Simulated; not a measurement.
Consider Rh₂Ge (space group Pnma, No. 62).

```
CELL_PARAMETERS angstrom
      5.51519     0.00000     0.00000
      0.00000     4.05243     0.00000
      0.00000     0.00000     7.65291
ATOMIC_POSITIONS crystal
  Ge 0.78735 0.75000 0.10401
  Ge 0.21265 0.25000 0.89599
  Ge 0.71265 0.25000 0.60401
  Ge 0.28735 0.75000 0.39599
  Rh 0.47065 0.75000 0.70506
  Rh 0.52935 0.25000 0.29494
  Rh 0.02935 0.25000 0.20506
  Rh 0.97065 0.75000 0.79494
  Rh 0.33737 0.75000 0.06973
  Rh 0.66263 0.25000 0.93027
  Rh 0.16263 0.25000 0.56973
  Rh 0.83737 0.75000 0.43027
```

Cartesian axes are those of the cell as printed.

Level of theory: PBE (PAW; 420 eV plane waves; no spin-orbit coupling), earlier PAW set.

Strains are applied to the cell and any free atomic positions relax; under biaxial strain the out-of-plane vector relaxes too; under stress the whole cell relaxes.

One change was made to it. Results:

| quantity | base | after |
|---|---|---|
| volume per atom | 14.25 Å³ | 14.27 Å³ |
| band gap | zero | zero |

Task: What was done to the base?
(A) biaxial strain −1.28 %, plane normal [001], relaxed out of plane
(B) uniaxial stress, 1 GPa tension along z
(C) uniaxial strain ε_yy = −3.11 %

Result: B, uniaxial stress, 1 GPa tension along z. For comparison, the volume per atom in the other runs: biaxial strain −1.28 %, plane normal [001], relaxed out of plane gives 14.10 Å³; uniaxial strain ε_yy = −3.11 % gives 13.81 Å³.

Beyond what the load breaks, stability against distortions was not tested. The final runs are not spin-polarised. The zero or small gap of Rh2Ge can change with the level of theory.
